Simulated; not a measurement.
A working input for a sheet of MgH2 (3 atoms in the cell) (DFT, LDA (PW92), plane waves, default PAW files made with PBE):

Input:
```yaml
crystal:
  lattice:
    - [2.527409, 0.000000, 0.000000]
    - [-1.263705, 2.188801, 0.000000]
    - [0.000000, 0.000000, 16.408494]
  atoms:
    - { symbol: Mg, position: [0.666667, 0.333333, 0.500000] }
    - { symbol: H, position: [0.333333, 0.666667, 0.426608] }
    - { symbol: H, position: [0.333333, 0.666667, 0.573392] }
kpoints:
  mp_grid:
    grid: [10, 10, 1]
hamiltonian:
  xc: lda
  pseudopotentials:
    kind: paw
scf:
  occupations:
    method: gaussian
    width: 0.272 eV
output:
  forces: true
  eigenvalues: true
  stress: true
```

The run converged in 6 iterations: free energy E − TS (on the zero of these files) -1931.6548 eV; gap on the k-point mesh 1.34 eV; pressure averaged over the cell with its vacuum 5.69 GPa; largest force (vector length) 0.144 eV/Å. Each of these slips is then made, one at a time:

(1)
```diff
-    - [2.527409, 0.000000, 0.000000]
-    - [-1.263705, 2.188801, 0.000000]
-    - [0.000000, 0.000000, 16.408494]
+    - [4.776111, 0.000000, 0.000000]
+    - [-2.388056, 4.136234, 0.000000]
+    - [0.000000, 0.000000, 31.007560]
```

(2)
```diff
-    - { symbol: Mg, position: [0.666667, 0.333333, 0.500000] }
-    - { symbol: H, position: [0.333333, 0.666667, 0.426608] }
-    - { symbol: H, position: [0.333333, 0.666667, 0.573392] }
+    - { symbol: Mg, position_ang: [0.666667, 0.333333, 0.500000] }
+    - { symbol: H, position_ang: [0.333334, 0.666667, 0.426604] }
+    - { symbol: H, position_ang: [0.333334, 0.666667, 0.573395] }
```

Problem. Predict the outcome of each change.

Solution. 
(1) Cell lengths in the wrong unit (bohr against Å). The run converged in 7 iterations without an error; against the sound input the free energy rises by 1.70 eV/atom, the largest force goes from 0.144 to 0.791 eV/Å and no clean gap remains on the mesh (levels overlap or are partly filled), against 1.34 eV before. Both runs are without spin polarisation; with the atoms pulled this far apart, a magnetic state may lie lower and change the energy rise and the gap.

(2) Fractional and Cartesian coordinates mixed up. The run ended without a result after 13 iterations.
```
refused after 13 iterations: one_centre_occupation = 4.43e0 (threshold 2.00e0); read on the Mg atom at site 0 (counted from 0), in its partial waves of l = 2. The loop had accepted its state. The figure is how many electrons the atom's PAW partial-wave expansion lays in one spin orbital inside its sphere. Of a state that the partial waves describe, [...]
```

The starting cell was generated: these elements placed on a structure prototype, without a prior relaxation; it need not be a known phase or ordering of this composition.

Left out of this page: 2 runs of the series outside the window shown, repeating another row's setting, or not comparable; 1 run of the series on a method kept out of this collection; 1 run of the series held back from this collection.
